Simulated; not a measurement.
Subject: the formation energy of SiC (2H, wurtzite, P6₃mc) from the elements. Reaction: C (graphite) + Si (diamond) → SiC (2H, wurtzite). Negative: the products are lower in energy. The value is per atom of the solid.

SiC (2H, wurtzite, P6₃mc), 4 atoms in the cell, strained: lattice held at the given values, k-point mesh 11×11×6 on the run's own vectors.
```
CSi
1.0
    3.07351     0.00000     0.00000
   -1.53676     2.66174     0.00000
    0.00000     0.00000     5.04525
Si C
2 2
Direct
  0.33333   0.66667   0.49960
  0.66667   0.33333   0.99960
  0.33333   0.66667   0.87540
  0.66667   0.33333   0.37540
```

C (graphite, P6₃/mmc), 4 atoms in the cell, k-point mesh 18×18×6 on the run's own vectors. Conventional cell: a = 2.465 Å, b = 2.465 Å, c = 6.742 Å, α = 90.00°, β = 90.00°, γ = 120.00°.

Si (diamond, Fd-3m), 2 atoms in the cell, k-point mesh 10×10×10 on the run's own vectors. Conventional cell: a = 5.421 Å, b = 5.421 Å, c = 5.421 Å, α = 90.00°, β = 90.00°, γ = 90.00°.

Computed with an electronic-structure code (plane waves, PAW), the program's default PAW set, cutoff 420 eV, 500 eV for r2SCAN. The structures are at rest with PBE+D3(BJ), within the held lattices; other levels are single points on them. HSE06 runs on coarser k-point meshes, mended by the PBE difference between the two meshes. Some cells are metallic or hold partly filled levels, where a hybrid on a coarse mesh is less sure. Neutral cells; Fermi-Dirac smearing of at most 0.05 eV in the solids, energies taken to zero width. The lattices are those relaxed with PBE+D3(BJ) or held as stated, so at other levels the solids can be strained, which adds to the spread. A dispersion term (D3(BJ), or D4 for r2SCAN) was computed beside these levels and is taken off wherever the name lacks it. Nuclei at rest; no vibrational terms.

What is the computed value (PBE)?

-0.21 eV/atom, for C (graphite) + Si (diamond) → SiC (2H, wurtzite).

How does the value move with the functional?


| Functional | value (eV/atom) | less PBE |
|---|---|---|
| r2SCAN | -0.30 | -0.09 |
| r2SCAN+D4 | -0.32 | -0.11 |
| HSE06 | -0.28 | -0.07 |

The levels span 0.11 eV/atom, from r2SCAN+D4 (-0.32) to PBE (-0.21).

The program is a code for electronic structure.
